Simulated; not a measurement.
Start of a relaxation of (MgSe)9/(CdS)3 rock salt (001) superlattice on MgSe (CdS held in this type, which need not be the stable form):

```xyz
24
Lattice="3.8945 0.0000 0.0000 0.0000 3.8945 0.0000 0.0000 0.0000 33.0444" Properties=species:S:1:pos:R:3 pbc="T T T"
Mg     0.0000     0.0000     0.0000
Se     1.9473     1.9473     0.0000
Mg     1.9473     1.9473     2.7537
Se     0.0000     0.0000     2.7537
Mg     0.0000     0.0000     5.5074
Se     1.9473     1.9473     5.5074
Mg     1.9473     1.9473     8.2611
Se     0.0000     0.0000     8.2611
Mg     0.0000     0.0000    11.0148
Se     1.9473     1.9473    11.0148
Mg     1.9473     1.9473    13.7685
Se     0.0000     0.0000    13.7685
Mg     0.0000     0.0000    16.5222
Se     1.9473     1.9473    16.5222
Mg     1.9473     1.9473    19.2759
Se     0.0000     0.0000    19.2759
Mg     0.0000     0.0000    22.0296
Se     1.9473     1.9473    22.0296
Cd     1.9473     1.9473    24.7833
S      0.0000     0.0000    24.7833
Cd     0.0000     0.0000    27.5370
S      1.9473     1.9473    27.5370
Cd     1.9473     1.9473    30.2907
S      0.0000     0.0000    30.2907
```

These are PBE (plane waves to 420 eV, PAW) values and carry that method's errors. Spin–orbit coupling is left out. Its k-point mesh 8×8×1, Fermi–Dirac width 0.01 eV.

Held fixed: cell quantities a, b, angles; free forces relaxed under 0.02 eV/Å.

Problem. What does it relax into, and how much energy is released?

Solution. The energy falls by 0.041 eV, and the end has space group P4/mmm, which the start had and the run cannot lower.

```xyz
24
Lattice="3.8945 0.0000 0.0000 0.0000 3.8945 0.0000 0.0000 0.0000 33.0305" Properties=species:S:1:pos:R:3 pbc="T T T"
Mg     0.0000     0.0000    -0.0741
Se     1.9473     1.9473     0.0154
Mg     1.9473     1.9473     2.7736
Se     0.0000     0.0000     2.7347
Mg     0.0000     0.0000     5.4913
Se     1.9473     1.9473     5.5079
Mg     1.9473     1.9473     8.2600
Se     0.0000     0.0000     8.2542
Mg     0.0000     0.0000    11.0102
Se     1.9473     1.9473    11.0102
Mg     1.9473     1.9473    13.7603
Se     0.0000     0.0000    13.7661
Mg     0.0000     0.0000    16.5290
Se     1.9473     1.9473    16.5124
Mg     1.9473     1.9473    19.2467
Se     0.0000     0.0000    19.2856
Mg     0.0000     0.0000    22.0945
Se     1.9473     1.9473    22.0049
Cd     1.9473     1.9473    24.8083
S      0.0000     0.0000    24.7625
Cd     0.0000     0.0000    27.5254
S      1.9473     1.9473    27.5254
Cd     1.9473     1.9473    30.2426
S      0.0000     0.0000    30.2883
```
